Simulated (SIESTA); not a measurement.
# Short convergence ladders for PbTiO₃ (cubic cell with Ti moved off centre, hence P4mm; 5 atoms in the cell)

```xyz
5
Lattice="3.9899 0.0000 0.0000 0.0000 3.9899 0.0000 0.0000 0.0000 3.9899" Properties=species:S:1:pos:R:3 pbc="T T T"
Ti     1.9949     1.9949     2.0449
Pb     0.0000     0.0000     0.0000
O      1.9949     0.0000     1.9949
O      0.0000     1.9949     1.9949
O      1.9949     1.9949     0.0000
```

Base method: GGA PBE, numerical atomic orbitals DZP, PseudoDojo PBE standard norm-conserving potentials (rewritten from UPF to PSML) (SIESTA 5.4.2).

Base settings: XC.functional = GGA; XC.authors = PBE; potentials = PseudoDojo PBE standard; PAO.BasisSize = DZP; PAO.EnergyShift = 0.01 Ry; MeshCutoff = 350 Ry; kgrid.MonkhorstPack = 2 2 2; OccupationFunction = FD; ElectronicTemperature = 0.02 eV; MaxSCFIterations = 150.

Core times come from one kind of shared machine, to one figure; runs under 30 s give none.

**The cutoff of the real-space grid**

The second cell is the first with its lattice scaled by 0.98.

The mesh stays at the base's, so the ladder's end is converged at best in this setting alone.

Only quantities that move along the ladder and can be compared are tabulated; the gap is left out on so coarse a mesh.

```csv
MeshCutoff,free energy less the last step's (meV/atom),energy of the compressed cell less the first (meV/atom),pressure (GPa),largest difference of a force vector from the last step's (eV/Å),core time / last (rough)
140 Ry (156 Ry used),5.42,17.82,-1.38,0.061,–
175 Ry (178 Ry used),4.08,17.68,-1.63,0.017,0.3
210 Ry (225 Ry used),1.47,19.53,-1.59,0.016,0.4
385 Ry (400 Ry used),0.38,19.56,-1.40,0.008,0.7
420 Ry (434 Ry used),0.06,19.98,-1.38,0.007,0.5
473 Ry (506 Ry used),0.02,19.63,-1.22,0.011,0.9
612 Ry (625 Ry used),0.12,19.43,-1.31,0.009,1
700 Ry (711 Ry used),-0.04,19.71,-1.38,0.007,1
840 Ry (900 Ry used),0.00,19.43,-1.15,0.000,1
```

Coarsest MeshCutoff that holds the pressure within 0.2 GPa: not settled: the last two steps still differ by 0.23 GPa, over half the tolerance, so the ladder does not show it.

Coarsest MeshCutoff that holds the forces within 0.02 eV/Å of the last step, with all finer ones: 175 Ry (178 Ry used), at about 0.3 of the last step's time; the step before is off by 0.061 eV/Å.

Coarsest MeshCutoff that holds the free energy within 2 meV/atom of the last step, with all finer ones: 210 Ry (225 Ry used), at about 0.4 of the last step's time; the step before is off by 4.1 meV/atom.

The energy difference between the two cells stays within 1 meV/atom of the last step's from 210 Ry on, the total only from 385 Ry on: much of the error is common to both cells and cancels.

Two neighbours can agree and both be off: 140 Ry and 175 Ry differ by 0.14 meV/atom in the energy of the compressed cell less the first, yet lie up to about 1.8 meV/atom from the last step.

**The setting basis size**

Level: DFT, GGA PBE, numerical atomic orbitals from SZ to TZP, PseudoDojo PBE standard norm-conserving potentials (rewritten from UPF to PSML).

Moved along: PAO.BasisSize.

The second cell is the first with its lattice scaled by 0.98.

The mesh stays at the base's, so the ladder's end is converged at best in this setting alone.

The sets are ordered by size and need not be nested.

Only quantities that move along the ladder and can be compared are tabulated; the gap is left out on so coarse a mesh.

```tsv
basis (functions)	energy of the compressed cell less the first (meV/atom)	pressure (GPa)	largest difference of a force vector from the last step's (eV/Å)
SZ (31)	-17.37	-9.49	0.911
DZ (53)	-13.36	-8.80	0.098
SZP (54)	32.64	1.16	0.188
DZP (76)	19.56	-1.40	0.016
TZP (98)	15.35	-2.03	0.000
```

Coarsest basis (functions) that holds the energy of the compressed cell less the first within 2 meV/atom: not settled: the last two steps still differ by 4.2 meV/atom, over half the tolerance, so the ladder does not show it.

Coarsest basis (functions) that holds the pressure within 1 GPa: not settled: the last two steps still differ by 0.63 GPa, over half the tolerance, so the ladder does not show it.

Coarsest basis (functions) that holds the forces within 0.02 eV/Å: not settled: the last two steps still differ by 0.016 eV/Å, over half the tolerance, so the ladder does not show it.

**The cutoff of the real-space grid at other steps, with the same potentials**

The second cell is the first with its lattice scaled by 0.98.

The mesh stays at the base's, so the ladder's end is converged at best in this setting alone.

Only quantities that move along the ladder and can be compared are tabulated; the gap is left out on so coarse a mesh.

```csv
MeshCutoff,free energy less the last step's (meV/atom),energy of the compressed cell less the first (meV/atom),pressure (GPa),largest difference of a force vector from the last step's (eV/Å),core time / last (rough)
158 Ry (178 Ry used),3.96,19.16,-1.63,0.011,–
245 Ry (278 Ry used),0.73,19.83,-1.17,0.012,0.7
298 Ry (400 Ry used),0.26,19.56,-1.40,0.001,0.6
525 Ry (625 Ry used),0.00,19.53,-1.31,0.000,1
```

Coarsest MeshCutoff that holds the forces within 0.01 eV/Å of the last step, with all finer ones: 298 Ry (400 Ry used); the step before is off by 0.012 eV/Å. This holds against this ladder's last step only: on the finer grids of the first ladder the forces still move by about 0.01 eV/Å, as much as the tolerance.

Coarsest MeshCutoff that holds the free energy within 2 meV/atom of the last step, with all finer ones: 245 Ry (278 Ry used); the step before is off by 4.0 meV/atom.

Coarsest MeshCutoff that holds the pressure within 0.2 GPa of the last step, with all finer ones: 245 Ry (278 Ry used); the step before is off by 0.32 GPa. This holds against this ladder's last step only: on the finer grids of the first ladder the pressure still moves by 0.23 GPa.

The energy difference between the two cells stays within 1 meV/atom of the last step's from 158 Ry on, the total only from 245 Ry on: much of the error is common to both cells and cancels.

On the base run: the starting cell has typed, rounded lattice constants, without a prior relaxation at this level. Its lattice was rescaled by up to half a per cent. One atom was moved a little off its site on purpose. Values carry the incompleteness of an atom-centred basis. In the base run, forces exceed 1 eV/Å. The k-point mesh is very coarse (it stands for a supercell whose shortest vector is 8 Å): a converged loop gives no converged values here.

Left out of this page: 1 run of the series failed or unconverged; 4 runs of the series outside the window shown, repeating another row's setting, or not comparable.
